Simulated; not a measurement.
# CdSe, element substitutions

The parent structure is CdSe in the wurtzite structure (space group P6_3mc, No. 186; a = 4.340 Å, c = 7.078 Å).

Each row replaces one element on all its sites; cell and atoms are relaxed.

The values are results of r2SCAN (PAW; 500 eV plane waves; no spin-orbit coupling), earlier PAW set, not measurements.

```csv
variant,density,shortest interatomic distance
base,5.51 g/cm³,5.017 bohr
Se → Ge,5.81 g/cm³,5.093 bohr
Se → As,5.84 g/cm³,4.885 bohr
Cd → Cu,5.88 g/cm³,4.445 bohr
```

No phonon test of stability was made. As relaxed here, CdGe, CdAs and CuSe are hypothetical phases, not in the database extracts checked. All final runs are without spin polarisation. CdGe (to P6_3/mmc) and CdAs changed shape or symmetry markedly on relaxing and may have left the parent's structure type.
